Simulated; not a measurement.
A periodic model of amorphous B$_{36}$O$_{54}$:

```xyz
90
Lattice="10.5364 0.0000 0.0000 0.0000 10.5364 0.0000 0.0000 0.0000 10.5364" Properties=species:S:1:pos:R:3 pbc="T T T"
B      5.4748     5.2453     8.4913
B     10.2664     7.4958     3.2724
B      9.2314     2.9017     9.2393
B      7.9280     3.2303     4.7455
B      6.1015     8.4145     3.4444
B      5.3352     9.5069     9.7289
B      9.5792     9.4718     6.4855
B      0.9060     9.1873     2.0610
B      2.7538     7.8858     6.4155
B     10.5231     5.7908     1.4355
B      1.9693     8.8415     8.4423
B      1.7414     0.7811     1.0097
B      5.6910     3.3319    10.0937
B      0.4304     7.5785     5.5581
B      6.1411     4.8785     1.5882
B      1.3051     2.2643     3.8951
B      9.4445     3.4311     6.8009
B      6.2621     5.1021     4.2126
B      6.1553     6.4522     6.2015
B      7.5292     8.4189     5.4840
B      2.5877     3.2081     5.8077
B     10.2549     3.5679     2.4179
B      4.3109     7.1487     9.7055
B      3.1576     1.1941     2.9242
B      7.6581     9.3466     0.1802
B      1.2084     4.3986     7.4618
B      8.5335     0.9741     0.4292
B      4.3519     1.2683     9.4795
B      2.2503     8.1022     0.2657
B      1.9045     1.6190     9.1616
B      6.8430     7.2852     1.2699
B      4.3996     9.3981     5.1265
B      8.1713     2.3484     2.5180
B      0.2949     4.9268     9.6933
B      4.0780     1.3522     4.9375
B      0.6979     0.3837     7.6051
O     10.3933     8.3519     6.5325
O      6.4978     9.9554    10.2762
O      2.5886     7.8046     7.7934
O     10.0051     3.8472     9.8612
O      2.0604     1.1012     3.8053
O      6.7600     5.9452     0.9749
O      4.2113     0.1508     5.5915
O      8.7591    10.1506     0.2307
O      4.5364     5.8880     9.2516
O      5.8946     4.8342     2.9313
O      5.1777     8.1752     9.4218
O      3.7361     2.4618     5.6910
O      3.3156     7.2832     0.1043
O      0.2078     5.9453     0.0875
O      1.5716     3.1817     4.8666
O      1.2400     5.0076     8.7014
O      1.6721     9.9641     7.7216
O      8.0039     1.3077     1.6592
O     10.2217     6.9906     4.5455
O      0.4566     4.6513     2.0679
O      1.6617     8.8101     9.7772
O      0.1122     8.8180     3.1210
O      6.0031     7.8740     2.1960
O      0.0186     4.2323     6.7990
O      7.2218     4.3944     4.9027
O      3.9143     8.3756     5.9037
O      8.9131     3.4872     2.1637
O      9.9191     6.7827     2.1529
O     10.0326     0.1426     6.9884
O      5.6927     6.1351     4.9199
O      8.9599     2.9936     5.5893
O      8.3357     9.4307     5.9498
O      5.7691     3.7757     0.8557
O      4.3421     1.4274     3.5493
O      8.7754     1.8487     9.9657
O      4.3457    10.4146     9.4214
O      2.9738     1.1150     1.5662
O      5.0435     9.1234     3.9573
O      7.2941     8.3506     4.1319
O      0.3330     2.4629     2.9690
O      8.8195     2.9758     7.9295
O      7.6267     2.2977     3.7646
O      1.7649     8.2437     1.5423
O      5.8374     5.6685     7.2503
O      2.4197     4.0322     6.9043
O      1.3253     1.3271    10.3651
O      7.7240     8.0265     0.5342
O      1.0015     1.6435     8.0812
O      3.2190     1.8971     9.0004
O      0.8744    10.4677     1.6201
O      1.7922     7.3902     5.5571
O      6.9635     7.5603     6.3997
O      5.9757     4.0566     8.9588
O      5.3955     1.9921     9.9423
```

Calculation: PBE-D3(BJ), scalar-relativistic without spin-orbit coupling (plane waves to 420 eV, PAW).

The cell was made by melting and quenching with the CHGNet potential and then relaxed with DFT. O atoms were pushed apart under 1.9 Å during the dynamics, to hinder bonds among them. The hot cell started wider than the set density and was brought back towards it in steps. It is the lowest in DFT energy of 2 quenches. It is a model cell: composition and starting density were chosen by hand, and all elements were melted together. The geometry includes D3(BJ) dispersion. Its density started from a set value of 2.13 and ended at 1.78 g/cm³. The simulated quench (nominally 540 K/ps over its main leg) is rapid and tends to freeze in more defects than a deposited or slowly cooled glass has. A cell of this size samples the disorder only roughly. The volume was free in the relaxation, at fixed shape.

Cut-offs for bonds: B-B 1.97 Å, B-O 1.62 Å, O-O 1.58 Å. Two cations that share two anions don't count as bonded, nor two that share one unless they lie closer than B-B 1.80 Å.

Problem. Give the coordination numbers, mean bond lengths and angles.

Solution. 
```
Item                                                             Result
--------------------------------  -------------------------------------
Mean coordination of B by anions                       3.00 (36 with 3)
Mean coordination of O                                 2.00 (54 with 2)
Mean B-O bond                     1.374 Å (spread 0.012 Å, 108 counted)
Bond angle at B                                mean 120.0°, spread 2.6°
Bond angle at O                               mean 132.0°, spread 10.4°
```

Problem. List the pairs of like atoms that count as bonded by the rules above.

Solution. There are none by these rules.
